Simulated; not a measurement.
Cell and atoms of amorphous Ge₂₄S₄₈:

```
GeS2
1.0
   12.63010     0.00000     0.00000
    0.00000    12.63010     0.00000
    0.00000     0.00000    12.63010
Ge S
24 48
Direct
  0.72824   0.62045   0.35884
  0.48657   0.77977   0.74788
  0.00260   0.96849   0.68571
  0.76242   0.35463   0.94779
  0.79147   0.93275   0.55194
  0.61901   0.92312   0.82408
  0.48864   0.49652   0.85043
  0.02015   0.58219   0.48369
  0.92565   0.27021   0.17990
  0.54734   0.90413   0.53235
  0.12654   0.44618   0.67337
  0.16002   0.60532   0.22446
  0.15380   0.89748   0.14533
  0.87669   0.04095   0.15230
  0.50752   0.26068   0.98528
  0.39803   0.00116   0.00686
  0.16247   0.35331   0.31726
  0.30162   0.26331   0.56312
  0.54794   0.17407   0.44480
  0.38542   0.83185   0.21926
  0.20045   0.99571   0.55510
  0.07207   0.22901   0.72886
  0.65292   0.37321   0.37965
  0.72280   0.54986   0.62942
  0.46232   0.19756   0.59850
  0.71455   0.23286   0.47064
  0.84555   0.89474   0.25240
  0.58813   0.66668   0.23848
  0.53645   0.00619   0.38485
  0.27866   0.95506   0.27728
  0.33684   0.58039   0.88582
  0.85902   0.93626   0.00786
  0.46561   0.03192   0.84685
  0.02268   0.32714   0.58678
  0.83338   0.39645   0.79183
  0.63209   0.00995   0.65361
  0.70294   0.37815   0.69428
  0.86825   0.85660   0.70264
  0.26433   0.72032   0.13002
  0.55517   0.60496   0.72431
  0.62332   0.48795   0.98883
  0.13314   0.47958   0.09715
  0.90955   0.38503   0.04178
  0.21483   0.52077   0.37472
  0.42696   0.32936   0.83991
  0.22579   0.35498   0.14914
  0.09076   0.61519   0.65348
  0.60774   0.51944   0.47825
  0.35931   0.74107   0.87401
  0.39915   0.83003   0.59369
  0.96885   0.10824   0.80140
  0.67474   0.78219   0.51946
  0.41397   0.16001   0.09395
  0.04480   0.74895   0.41117
  0.01815   0.04122   0.52582
  0.77640   0.83447   0.11246
  0.15801   0.89162   0.70437
  0.67093   0.20359   0.93730
  0.11602   0.36840   0.83362
  0.50011   0.88185   0.09360
  0.03135   0.12749   0.14352
  0.49866   0.29807   0.32667
  0.77533   0.18040   0.20160
  0.24214   0.21607   0.39993
  0.00516   0.68805   0.26301
  0.75381   0.44793   0.26148
  0.47347   0.73273   0.33738
  0.98347   0.36393   0.32061
  0.23196   0.15361   0.68887
  0.53458   0.40261   0.09508
  0.22847   0.96325   0.98831
  0.29522   0.43367   0.60620
```

Methods: PBE, scalar-relativistic without spin-orbit coupling; r2SCAN, scalar-relativistic without spin-orbit coupling. Neutral PBE cell, which sets geometry, pressure and energy: sampling: a 2×2×2 Γ-centred mesh; Fermi-Dirac width 0.05 eV; no spin polarisation.

The cell was made by melting and quenching with the CHGNet potential and then relaxed with DFT. The hot cell started wider than the set density and was brought back towards it in steps. It is the lowest in DFT energy of 4 quenches. It is a model cell: composition and starting density were chosen by hand, and all elements were melted together. No dispersion term was used. The simulated quench is rapid and tends to freeze in more defects than a deposited or slowly cooled glass has. A cell of this size samples the disorder only roughly. The volume was held where the preparation left it. Cycles of charging lowered its energy after that relaxation.

Question: Give the pressure, the energy against reference phases and the spacing of the highest filled and lowest empty levels.

Answer: 
The pressure on a 2×2×2 Γ-centred mesh is 0.69 GPa and the largest force and stress component on that mesh (the relaxation ran on one k-point at (1/4, 1/4, 1/4)) comes out as 0.03 eV/Å and 0.9 GPa. The energy relative to GeS2 (I-42d) (lowest mix at this level among the phases computed, not always the ambient ones) comes out as 0.138 eV/atom. The level gap on a 2×2×2 Γ-centred mesh (PBE) comes out as 0.86 eV, the level gap at the zone centre (PBE) is 0.91 eV and the level gap at the zone centre (r2SCAN) is 1.08 eV. The distance between the nearest levels spread over more than a fifth of the atoms or a third of the atoms of their main element (six at least) (PBE, zone centre) is 1.26 eV.

Question: At PBE and the zone centre, how localised are the states just below and above the Fermi level (participation number: the atoms over which a state spreads)?

Answer: The highest filled state is spread over 8.0 atoms' worth, largest on S56, with weights by element (charge in smoothed Voronoi cells) S 0.89, Ge 0.11. The lowest empty state is spread over 18.3 atoms' worth, largest on Ge7, with weights by element (charge in smoothed Voronoi cells) S 0.66, Ge 0.34.

At PBE the levels at the filled edge of the gap are localised (band-tail or defect states), and the nearest spread-out levels lie 1.3 eV apart at the zone centre.

Neighbours within Ge-Ge 2.85 Å, Ge-S 2.76 Å, S-S 2.39 Å count as bonded.

Added carriers, by PBE, scalar-relativistic without spin-orbit coupling on one k-point at (1/4, 1/4, 1/4). Charged cells keep the cell fixed and stand in a uniform background, with no image correction, at a width of 0.01 eV; where the count is odd the moment is locked at 1 μB, unless the neutral cell bore moments. Each starts from the undistorted neutral geometry alone. PBE's self-interaction favours spread-out carriers, so it can miss traps that a hybrid finds.

Question: What happens at PBE when the cell takes an extra electron and the atoms relax?

Answer: Relaxation lowers the charged cell by 0.63 eV. The largest moves are S43 1.09 Å, S61 0.88 Å, Ge7 0.71 Å, S41 0.69 Å. Bonds broken: Ge7-S41. Made neutral again at that geometry, the cell lies +0.49 eV from the neutral start (a closed shell was imposed there, with levels 0.14 eV apart, so this is an upper bound).

Question: What happens at PBE when the cell takes a hole and the atoms relax?

Answer: Relaxation lowers the charged cell by 0.16 eV. The largest moves are S56 1.24 Å, S27 0.95 Å, S32 0.91 Å, S28 0.39 Å. The level that was emptied spreads over 16.3 atoms' worth, most on S56 (weight 0.13), the atom that also moves most: a carrier spread over part of the cell, neither on a single site nor even over all atoms. No bond crosses its cut-off with a change of over 0.15 Å. Made neutral again at that geometry, the cell lies +0.11 eV from the neutral start.
